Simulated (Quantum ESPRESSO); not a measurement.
## Quantum ESPRESSO run on ZnGa₂O₄ (Fd-3m, 14 atoms in the cell): self-consistent single point

Method: PBE, GBRV 1.5 ultrasoft (PBE) pseudopotentials (plane waves; Quantum ESPRESSO 7.5).

Input as run:

```fortran
&CONTROL
  calculation = 'scf'
  prefix = 'scf'
  outdir = './work'
  pseudo_dir = './'
  verbosity = 'high'
  tprnfor = .true.
  tstress = .true.
/
&SYSTEM
  ibrav = 0
  celldm(1) = 11.183078693
  nat = 14
  ntyp = 3
  ecutwfc = 50
  ecutrho = 250
  occupations = 'fixed'
  nbnd = 86
/
&ELECTRONS
  conv_thr = 1.0d-10
  mixing_beta = 0.3
/
ATOMIC_SPECIES
Zn    65.3800  zn_pbe_v1.uspp.F.UPF
Ga    69.7230  ga_pbe_v1.4.uspp.F.UPF
O     15.9990  o_pbe_v1.2.uspp.F.UPF
CELL_PARAMETERS {alat}
   0.000000000     0.707106781     0.707106781
   0.707106781     0.000000000     0.707106781
   0.707106781     0.707106781     0.000000000
ATOMIC_POSITIONS {crystal}
Zn    0.500000000    0.500000000    0.500000000
Zn    0.750000000    0.750000000    0.750000000
Ga    0.125000000    0.125000000    0.625000000
Ga    0.125000000    0.625000000    0.125000000
Ga    0.125000000    0.125000000    0.125000000
Ga    0.625000000    0.125000000    0.125000000
O     0.886510000    0.340470000    0.886510000
O     0.363490000    0.363490000    0.363490000
O     0.340470000    0.886510000    0.886510000
O     0.363490000    0.363490000    0.909530000
O     0.886510000    0.886510000    0.340470000
O     0.909530000    0.363490000    0.363490000
O     0.886510000    0.886510000    0.886510000
O     0.363490000    0.909530000    0.363490000
K_POINTS {automatic}
3 3 3  1 1 1
```

The program printed (abridged):

```
     Message from routine setup:
     using ibrav=0 with symmetry is DISCOURAGED, use correct ibrav instead
     G-vector sticks info
     --------------------
     sticks:   dense  smooth     PW     G-vecs:    dense   smooth      PW
     Sum        2161    1735    499                65955    47327    7239

     bravais-lattice index     =            0
     lattice parameter (alat)  =      11.1831  a.u.
     unit-cell volume          =     988.9382 (a.u.)^3
     number of atoms/cell      =           14
     number of atomic types    =            3
     number of electrons       =       164.00
     number of Kohn-Sham states=           86
     kinetic-energy cutoff     =      50.0000  Ry
     charge density cutoff     =     250.0000  Ry
     scf convergence threshold =      1.0E-10
     mixing beta               =       0.3000
     number of iterations used =            8  plain     mixing
     Exchange-correlation= SLA  PW   PBE  PBE
                           (   1   4   3   4   0   0   0)

     crystal axes: (cart. coord. in units of alat)
               a(1) = (   0.000000   0.707107   0.707107 )
               a(2) = (   0.707107   0.000000   0.707107 )
               a(3) = (   0.707107   0.707107   0.000000 )

     reciprocal axes: (cart. coord. in units 2 pi/alat)
               b(1) = ( -0.707107  0.707107  0.707107 )
               b(2) = (  0.707107 -0.707107  0.707107 )
               b(3) = (  0.707107  0.707107 -0.707107 )

     ./zn_pbe_v1.uspp.F.UPF
     Pseudo is Ultrasoft, Zval = 20.0
     Using radial grid of  943 points,  6 beta functions with:
     Q(r) pseudized with  8 coefficients,  rinner =    1.100   1.100   1.100
                                                       1.100   1.100

     ./ga_pbe_v1.4.uspp.F.UPF
     Pseudo is Ultrasoft + core correction, Zval = 19.0
     Using radial grid of  871 points,  6 beta functions with:
   [... lines left out ...]
         9        O      tau(   9) = (  0.3404700  0.8865100  0.8865100  )
        10        O      tau(  10) = (  0.3634900  0.3634900  0.9095300  )
        11        O      tau(  11) = (  0.8865100  0.8865100  0.3404700  )
        12        O      tau(  12) = (  0.9095300  0.3634900  0.3634900  )
        13        O      tau(  13) = (  0.8865100  0.8865100  0.8865100  )
        14        O      tau(  14) = (  0.3634900  0.9095300  0.3634900  )

     number of k points=     6
                       cart. coord. in units 2pi/alat
        k(    1) = (   0.1178511   0.1178511   0.1178511), wk =   0.1481481
        k(    2) = (  -0.3535534  -0.3535534   0.5892557), wk =   0.4444444
        k(    3) = (  -0.1178511  -0.1178511   0.3535534), wk =   0.4444444
        k(    4) = (  -0.8249579   0.1178511   0.1178511), wk =   0.4444444
        k(    5) = (  -0.5892557   0.3535534  -0.1178511), wk =   0.4444444
        k(    6) = (  -0.3535534  -0.3535534  -0.3535534), wk =   0.0740741

     Dense  grid:    65955 G-vectors     FFT dimensions: (  60,  60,  60)

     Smooth grid:    47327 G-vectors     FFT dimensions: (  60,  60,  60)

     Initial potential from superposition of free atoms

     starting charge     159.9997, renormalised to     164.0000
     Self-consistent Calculation

     iteration #  1     ecut=    50.00 Ry     beta= 0.30
     Davidson diagonalization with overlap

---- Real-time Memory Report at c_bands before calling an iterative solver
           262 MiB given to the printing process from OS
           129 MiB allocation reported by mallinfo(arena+hblkhd)
------------------
     ethr =  1.00E-02,  avg # of iterations =  2.0

     total energy              =   -2828.84921608 Ry
     estimated scf accuracy    <      38.75211052 Ry

     iteration #  2     ecut=    50.00 Ry     beta= 0.30
     Davidson diagonalization with overlap

---- Real-time Memory Report at c_bands before calling an iterative solver
           352 MiB given to the printing process from OS
           149 MiB allocation reported by mallinfo(arena+hblkhd)
------------------
     ethr =  1.00E-02,  avg # of iterations =  3.0

     total energy              =   -2843.50615075 Ry
     estimated scf accuracy    <       9.47701126 Ry

     iteration #  3     ecut=    50.00 Ry     beta= 0.30
   [... lines left out ...]
------------------
     ethr =  5.78E-03,  avg # of iterations =  2.0

     total energy              =   -2843.14128820 Ry
     estimated scf accuracy    <       2.01877016 Ry

   [... 11 blocks of this kind left out ...]

     iteration # 15     ecut=    50.00 Ry     beta= 0.30
     Davidson diagonalization with overlap

---- Real-time Memory Report at c_bands before calling an iterative solver
           364 MiB given to the printing process from OS
           161 MiB allocation reported by mallinfo(arena+hblkhd)
------------------
     ethr =  3.90E-13,  avg # of iterations =  2.0

     total energy              =   -2843.51215491 Ry
     estimated scf accuracy    <          2.3E-10 Ry

     iteration # 16     ecut=    50.00 Ry     beta= 0.30
     Davidson diagonalization with overlap

---- Real-time Memory Report at c_bands before calling an iterative solver
           364 MiB given to the printing process from OS
           161 MiB allocation reported by mallinfo(arena+hblkhd)
------------------
     ethr =  1.42E-13,  avg # of iterations =  2.0
     End of self-consistent calculation

          k = 0.1179 0.1179 0.1179 (  5925 PWs)   bands (ev):

  -113.4326-113.4326 -82.4458 -82.4432 -82.4431 -82.4431 -82.4413 -82.4413
   -82.4407 -82.4405 -82.4405 -82.4401 -82.4401 -82.4401 -67.6288 -67.6288
   -67.6288 -67.6287 -67.6287 -67.6287  -9.1989  -7.8857  -7.6526  -7.6499
    -7.6499  -7.4505  -7.4178  -7.4178  -3.2045  -3.1688  -3.1688  -3.0199
    -3.0015  -2.9995  -2.9995  -2.9909  -2.9909  -2.8853  -2.8853  -2.8406
    -2.8225  -2.8225  -2.7392  -2.7392  -2.7233  -2.2329  -2.2329  -2.1725
     3.3411   3.3557   3.3557   3.4318   3.6829   4.1184   4.1184   4.9804
     4.9804   5.0373   5.1142   5.1142   5.2466   5.4086   5.4086   6.1309
     6.1309   6.8138   6.9977   6.9977   7.3022   7.3022   7.4092   8.5589
     8.8031   8.8111   8.8111   8.9120   8.9120   8.9855   9.0806   9.0806
     9.2176   9.2176  12.5035  15.6143  15.6880  15.6880

     occupation numbers
     1.0000   1.0000   1.0000   1.0000   1.0000   1.0000   1.0000   1.0000
     1.0000   1.0000   1.0000   1.0000   1.0000   1.0000   1.0000   1.0000
     1.0000   1.0000   1.0000   1.0000   1.0000   1.0000   1.0000   1.0000
     1.0000   1.0000   1.0000   1.0000   1.0000   1.0000   1.0000   1.0000
     1.0000   1.0000   1.0000   1.0000   1.0000   1.0000   1.0000   1.0000
     1.0000   1.0000   1.0000   1.0000   1.0000   1.0000   1.0000   1.0000
     1.0000   1.0000   1.0000   1.0000   1.0000   1.0000   1.0000   1.0000
     1.0000   1.0000   1.0000   1.0000   1.0000   1.0000   1.0000   1.0000
     1.0000   1.0000   1.0000   1.0000   1.0000   1.0000   1.0000   1.0000
     1.0000   1.0000   1.0000   1.0000   1.0000   1.0000   1.0000   1.0000
     1.0000   1.0000   0.0000   0.0000   0.0000   0.0000

          k =-0.3536-0.3536 0.5893 (  5911 PWs)   bands (ev):

  -113.4326-113.4326 -82.4452 -82.4435 -82.4429 -82.4428 -82.4411 -82.4411
   -82.4410 -82.4407 -82.4407 -82.4403 -82.4403 -82.4401 -67.6288 -67.6288
   -67.6288 -67.6288 -67.6287 -67.6287  -8.8761  -8.2137  -7.7355  -7.6410
    -7.6273  -7.4873  -7.4527  -7.4387  -3.1179  -3.1123  -3.1041  -3.0247
   [... lines left out ...]
     highest occupied, lowest unoccupied level (ev):     9.3282   12.5035
!    total energy              =   -2843.51215493 Ry
   [... lines left out ...]
     atom    2 type  1   force =     0.00000000    0.00000000    0.00000000
     atom    3 type  2   force =     0.00000000    0.00000000   -0.00000000
     atom    4 type  2   force =    -0.00000000   -0.00000000    0.00000000
     atom    5 type  2   force =    -0.00000000    0.00000000   -0.00000000
     atom    6 type  2   force =     0.00000000   -0.00000000   -0.00000000
     atom    7 type  3   force =     0.00262276   -0.00262276    0.00262276
     atom    8 type  3   force =     0.00262276    0.00262276    0.00262276
     atom    9 type  3   force =    -0.00262276    0.00262276    0.00262276
     atom   10 type  3   force =    -0.00262276   -0.00262276    0.00262276
     atom   11 type  3   force =     0.00262276    0.00262276   -0.00262276
     atom   12 type  3   force =     0.00262276   -0.00262276   -0.00262276
     atom   13 type  3   force =    -0.00262276   -0.00262276   -0.00262276
     atom   14 type  3   force =    -0.00262276    0.00262276   -0.00262276

     Total force =     0.012849     Total SCF correction =     0.000004

          total   stress  (Ry/bohr**3)                   (kbar)     P=       55.05
   0.00037420  -0.00000000  -0.00000000           55.05       -0.00       -0.00
  -0.00000000   0.00037420  -0.00000000           -0.00       55.05       -0.00
  -0.00000000  -0.00000000   0.00037420           -0.00       -0.00       55.05

   JOB DONE.
```

The run converged in 16 iterations.

The starting cell comes from a database of computed structures (which also holds hypothetical and non-ambient phases and stackings), without a prior relaxation at this level. Its lattice was rescaled by a random factor within 2.5 % of one. With a pressure of about 6 GPa the cell is away from its equilibrium volume at this level. The shifted mesh does not hold Γ, so a gap read on it misses any band edge there.

Cost on one core of a shared machine: roughly 2 min.
